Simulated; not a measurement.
Results of PBEsol (PAW) for cubic perovskite CsSnI3 (cubic high-temperature phase).

Settings: plane-wave cutoff 520 eV, 6×6×6 k mesh, Fermi–Dirac smearing 0.01 eV, scalar-relativistic PAW data made under PBE.

Properties against volume:

```
V (Å³/atom)  P (GPa)  smallest gap on the k mesh (eV)
-----------  -------  -------------------------------
43.441          1.27                            0.000
44.366          0.79                            0.000
45.290          0.37                            0.015
46.214          0.00                            0.111
47.138         -0.34                            0.203
48.063         -0.65                            0.290
48.987         -0.93                            0.372
```

Note: the relaxation could not lower the start's symmetry, so the cell can be a saddle point above a distorted one.

Spin–orbit coupling is not included; it can close a gap this small.
